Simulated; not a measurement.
```xyz
64
Lattice="11.5960 -0.0012 0.0003 -0.0012 11.6057 0.0001 0.0003 0.0001 11.6012" Properties=species:S:1:pos:R:3 pbc="T T T"
Ga     5.8217     0.0236    -0.0024
Ga     8.6736     2.9250    -0.0029
Ga     8.6774     0.0208     2.9495
In    -0.0205     0.0209    -0.0029
Ga     2.9229     2.9778     0.0034
Ga     5.7801     5.7814     0.0046
In     8.6765     8.6862    -0.0028
In     2.9203    -0.0046     2.9194
Ga     5.8232     2.9211     2.9084
Ga     8.6927     5.7766     2.9249
Ga     5.8387     0.0010     5.7972
Ga     8.6942     2.9024     5.7979
Ga     8.6715     0.0287     8.6520
Ga     0.0222     5.7797    -0.0037
Ga     2.9250     8.6259    -0.0031
Ga    -0.0227     2.9543     2.9192
Ga     2.8974     5.8041     2.9025
Ga     5.7959     8.6769     2.9183
Ga    -0.0470     0.0009     5.8045
Ga     2.8980     2.9478     5.8026
Ga     5.7976     5.8021     5.8037
Ga     8.6944     8.7037     5.8045
In     2.9192     0.0002     8.6821
Ga     5.8181     2.9287     8.7076
Ga     8.6981     5.7807     8.6768
Ga    -0.0033     8.6547     2.9580
Ga    -0.0015     5.8011     5.7983
Ga     2.8993     8.6552     5.7989
Ga    -0.0275     2.9486     8.6697
Ga     2.9037     5.7980     8.6999
Ga     5.8009     8.6839     8.6705
Ga     0.0021     8.6491     8.6555
As     7.2609     1.4522     1.4631
As    10.1325     4.3652     1.4465
As    10.1375     1.4666     4.3520
As     1.4601     1.6197     1.4536
As     4.3546     4.3663     1.4712
As     7.1773     7.1575     1.5270
As    10.1400    10.1491     1.6210
As     4.4299     1.5292     4.4349
As     7.2551     4.3516     4.3663
As    10.1279     7.2263     4.3694
As     7.2407     1.4704     7.2372
As    10.1317     4.3635     7.2216
As    10.0605     1.5315    10.0630
As     1.4461     7.2392     1.4638
As     4.4247    10.0754     1.3708
As     1.4488     4.3768     4.3509
As     4.3395     7.2379     4.3500
As     7.2445    10.1491     4.3513
As     1.3736     1.5264     7.1765
As     4.3516     4.3623     7.2623
As     7.2590     7.2408     7.2482
As    10.1333    10.1509     7.2650
As     4.4104     1.5409    10.2274
As     7.2482     4.3769    10.1521
As    10.2087     7.1637    10.0775
As     1.3843    10.0808     4.4418
As     1.4631     7.2218     7.2374
As     4.4195    10.0780     7.1518
As     1.4583     4.3525    10.1340
As     4.3680     7.2260    10.1343
As     7.1822    10.2315    10.0597
As     1.4486     9.9918    10.1517
```

The mixing enthalpy is taken against the end members in the zinc blende type, relaxed in the same cell and mesh.

The numbers are results of PBE (plane waves to 420 eV, PAW), not measurements. Scalar-relativistic, without spin–orbit coupling; PBE gaps are too small against experiment. Its k-point mesh 2×2×2 shifted by 0.5, 0.5, 0.5, Fermi–Dirac width 0.01 eV.

Give the composition and order of this alloy cell, and its volume, bond lengths, mixing enthalpy and gap.

A 64-atom cell of (Ga,In)As started in the zinc blende structure, site fractions Ga 0.875, In 0.125, short-range order 0.00 among the nearest mixed sites of the first mixed sublattice (0 is random, a negative value favours unlike neighbours), space group P1 at the end.
* **volume per atom**: 24.40 Å³
* **As–Ga bonds (within 1.22 times the sum of covalent radii)**: 2.495 Å on average, from 2.467 to 2.518 (112)
* **As–In bonds (within 1.22 times the sum of covalent radii)**: 2.635 Å on average, from 2.621 to 2.644 (16)
* **mixing enthalpy per site of the mixed sublattice**: 15 meV
* **departure of the mean lattice parameter from Vegard's line**: under 0.15 %, inside the noise of the relaxations
* **PBE gap over the mesh and listed points off it**: closed or nearly so
